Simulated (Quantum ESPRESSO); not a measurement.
Convergence test for Tl (P6_3/mmc, 4 atoms in the cell; double-hcp stacking, not the hcp form of ambient thallium)

```yaml
crystal:
  lattice:
    - [3.51601, 0.00000, 0.00000]
    - [-1.75800, 3.04495, 0.00000]
    - [0.00000, 0.00000, 11.28926]
  atoms:
    - { symbol: Tl, position: [0.00000, 0.00000, 0.00000] }
    - { symbol: Tl, position: [0.00000, 0.00000, 0.50000] }
    - { symbol: Tl, position: [0.33333, 0.66667, 0.25000] }
    - { symbol: Tl, position: [0.66667, 0.33333, 0.75000] }
```

Computed with PBE, GBRV 1.5 ultrasoft (PBE) pseudopotentials (plane waves; Quantum ESPRESSO 7.5).

The starting cell comes from a database of computed structures (which also holds hypothetical and non-ambient phases and stackings), without a prior relaxation at this level. Its lattice was rescaled by a random factor within 2.5 % of one.

Held fixed: occupations = smearing; smearing = fd; degauss = 0.0073499 Ry; potentials = {Tl: tl_pbe_v1.2.uspp.F.UPF}; K_POINTS = automatic 9 9 3 0 0 0; conv_thr = 1e-11 Ry. Moved along with it: ecutrho.

ΔF is the free energy per atom less that of the last row (80 Ry).

| ecutwfc | ΔF (meV/atom) | pressure (GPa) | plane waves | iterations |
|---|---|---|---|---|
| 16 Ry | 1940.8 | -9.85 | 903 | 12 |
| 20 Ry | 913.5 | -15.70 | 1255 | 13 |
| 24 Ry | 290.0 | -5.59 | 1637 | 12 |
| 28 Ry | 163.0 | 0.58 | 2075 | 13 |
| 32 Ry | 154.9 | 0.36 | 2532 | 13 |
| 36 Ry | 110.1 | -0.88 | 2993 | 13 |
| 40 Ry | 55.8 | -0.48 | 3523 | 13 |
| 46 Ry | 25.8 | 0.91 | 4317 | 13 |
| 52 Ry | 24.1 | 0.87 | 5191 | 12 |
| 60 Ry | 9.4 | 0.62 | 6431 | 13 |
| 70 Ry | 1.56 | 1.05 | 8121 | 13 |
| 80 Ry | 0.00 | 0.91 | 9925 | 13 |

Energy within 5 meV/atom of the last row: from ecutwfc = 70 Ry on; the one before it is off by 9.4 meV/atom. Only the last setting checks this, so the series should go further.

Pressure within 1 GPa of the last row: from ecutwfc = 46 Ry on; the one before it is off by 1.4 GPa. The value it settles on is 0.9 GPa at this level of theory and with the other settings as held.
